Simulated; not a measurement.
Antifluorite Na2O was calculated with PBE (plane waves, PAW).

Numerical settings: plane-wave cutoff 520 eV, 10×10×10 k mesh, Fermi–Dirac smearing 0.01 eV, scalar-relativistic PAW data made under PBE.

Equation-of-state points:

| V (Å³/atom) | E − E_lowest (meV/atom) | P (GPa) |
|---|---|---|
| 13.689 | 8.29 | 3.21 |
| 13.980 | 3.55 | 2.02 |
| 14.271 | 0.86 | 0.96 |
| 14.562 | 0.00 | 0.00 |
| 14.854 | 0.79 | -0.86 |
| 15.145 | 3.07 | -1.63 |
| 15.436 | 6.69 | -2.33 |

Question: Estimate the bulk modulus from the pressures at 14.271 and 14.854 Å³/atom, and compare it with a fit to all energies.

Answer: B = −V dP/dV. Between V = 14.271 and 14.854 Å³/atom, dP/dV = (-0.86 − (0.96))/(14.854 − 14.271) = -3.12 GPa per Å³/atom; at the midpoint 14.562 Å³/atom this gives B ≈ 45.5 GPa. The third-order Birch–Murnaghan fit gives V0 = 14.563 Å³/atom, B0 = 45.4 GPa, B′ = 4.3, which lies within 1 % of that estimate.

Measured, for comparison: equilibrium volume per atom 14.25 Å³/atom (room temperature, not corrected to a static lattice; as tabulated in Shukla et al. (1998), arXiv:cond-mat/9803380). Computed (rounded) less measured: equilibrium volume per atom +2.2 %.

The result took roughly 23 core-seconds.
